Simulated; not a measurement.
# Step by step: adsorption energy of N2 on slab B, per molecule

This concerns the adsorption energy of N2 on slab B, per molecule. Reaction: cell B + N2 (gas) → cell A. The sign is products less reactants.

A: a slab of Ru (hcp, P6₃/mmc) cut along (0001), 20 atoms, hexagonal cell of 4.71 Å (19.2 Å²), symmetry P31m, 13.8 Å thick under 16 Å of vacuum, in-plane vectors held at the crystal's; planes from bottom to top: Ru3 × 6 | N × 2, its two faces unlike (dipole correction applied); added, foreign or displaced atoms, above the top plane: N2 bound through N to 1 Ru at 1.98 Å; against B it holds N2 more, on a cell with three atoms a plane. Spin state of A with PBE: run without spin.

B: a slab of Ru (hcp, P6₃/mmc) cut along (0001), 18 atoms, hexagonal cell of 4.71 Å (19.2 Å²), symmetry P-3m1, 10.6 Å thick under 16 Å of vacuum, in-plane vectors held at the crystal's; planes from bottom to top: Ru3 × 6; all atoms within 0.5 Å of the crystal's sites, so no reconstruction; spin state with PBE: run without spin.

Setting: static, neutral cells (PAW) whose structures rest at the PBE level. The program runs with its default PAW set. Other levels take these structures. The lattices are those relaxed with PBE, so at other levels the solids can be strained, which adds to the spread. Larger cells are relaxed from a start prepared with the learned potential CHGNet till forces fall under 0.03 eV/Å, which some starts already meet. Neither level's energies include a dispersion term. The d electrons get no Hubbard U. Cell A has symmetry P31m and got no random move, so less symmetric positions, which may lie lower, weren't tried.

Total energies of the cells in eV, at zero smearing width. They compare only within one column; the weights balance every element.

```json
[
 {"cell": "A: Ru(0001) slab with N2", "atoms": "20", "weight": "+1", "r2SCAN": "-106796.07375", "RPBE": "-106713.65702"},
 {"cell": "B: Ru(0001) slab", "atoms": "18", "weight": "−1", "r2SCAN": "-106025.80942", "RPBE": "-105941.86709"},
 {"cell": "N2 (gas)", "atoms": "2", "weight": "−1", "r2SCAN": "-769.61785", "RPBE": "-771.50821"}
]
```

r2SCAN: (-106796.07375) − (-106025.80942) − (-769.61785) = -0.646 eV.

RPBE: (-106713.65702) − (-105941.86709) − (-771.50821) = -0.282 eV.

What follows from the r2SCAN value: Per mole of the reaction as written, -0.646 eV × 96.485 = -62.3 kJ.

If desorption has no barrier beyond this energy and an assumed prefactor of 10^13 s⁻¹, the residence time 10^-13 s × exp(0.65 eV/k_BT) is 8.3×10^-3 s at 300 K and 2.9×10^-8 s at 600 K.
